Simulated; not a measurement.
Hypothetical R-3m BeBr2, stacking variants

Take BeBr$_{2}$ in the CdCl2 type structure (space group R-3m, No. 166; a = 3.465 Å, c = 18.389 Å (hexagonal axes); a hypothetical phase, not in the database extracts checked; layered, stacked along the Cartesian z axis) as the base.

Each stacking is fully relaxed; a/√3 is a third of the long diagonal of a hexagonal layer's cell, and shifts in brackets are in units of the in-plane vectors.

All numbers come from PBE-D3(BJ)/PAW, no spin-orbit coupling.

Notes on the quantities. gap character: in this cell's own zone, which can be folded.

```csv
case,gap character,shortest interatomic distance,band gap
base,"indirect, k = (0.182, 0.273, 0.273) in the run's primitive reciprocal basis → F",2.422 Å,3.97 eV
"two layers a cell, second shifted by a/√3 one way, start P-3m1","indirect, Γ–M (23 % along) → L",2.422 Å,4.03 eV
"two layers a cell, second turned by 180° and not shifted, start P6_3/mmc","indirect, Γ–M (23 % along) → M",2.423 Å,4.06 eV
"two layers a cell, second turned by 180° and shifted by a/√3 one way, start P6_3mc","indirect, Γ–M (23 % along) → M",2.422 Å,4.09 eV
"one layer a cell, next layer not shifted, start P-3m1","indirect, Γ–M (23 % along) → L–M (33 % along)",2.422 Å,4.24 eV
"one layer a cell, next layer shifted by a/√3 one way, start R-3m","indirect, k = (0.273, 0.364, 0.364) in the run's primitive reciprocal basis → L",2.423 Å,4.14 eV
```

Stability against distortions was not tested. k-point labels follow each cell's own Brillouin zone.
